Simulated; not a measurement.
Functionals compared on the (100) surface of cubic KTaO3 in its 1x1 cell (cut with top plane K + O, bottom plane 2 O + Ta), relaxed from an ideal cut (the real face may reconstruct), with unlike faces, outermost plane spacing 2.01 Å in the ideal cut, in the program (plane waves, PAW). The structure was relaxed with PBE; the other rows are single points on it, each with its references at the same level. Cutoff 420 eV (500 eV for r2SCAN). The surface energy is the mean of two unlike faces. The cut is polar (KO and TaO2 planes carry opposite formal charges) and nothing was added to compensate it, so the surface energy, gap and level depth belong to this slab thickness. HSE06 used the coarser mesh 4x4x1.

Model: 20-atom slab, K4O12Ta4, 14.1 Å thick at the start, 6x6x1 mesh, Fermi-Dirac 0.025 eV, dipole correction, all atoms relaxed; held to the start's symmetry, so lower structures may exist; no spin, no spin-orbit, no U. These notes are the PBE run's.

A dash marks a value that is undefined for that row or was read on another mesh.

```tsv
functional	surface energy (J/m²)	gap of the slab on its k-mesh (eV)	highest filled level below the top vacuum level (eV)	rough cost of the single point
PBE	0.62	1.71	3.84	–
LDA	?	?	?	around 80 core-seconds (rough)
PBEsol	0.90	1.65	3.89	very roughly 60 core-seconds
RPBE	0.32	1.77	3.68	about 60 core-seconds (a rough figure)
r2SCAN	0.93	1.97	4.11	roughly 100 core-seconds
HSE06	0.77	–	–	roughly 15 core-minutes
```

Q: Fill in the missing entries.

A: 
- LDA, surface energy (J/m²): 1.21
- LDA, gap of the slab on its k-mesh (eV): 1.59
- LDA, highest filled level below the top vacuum level (eV): 4.21

The program is a quantum-chemistry and plane-wave code.
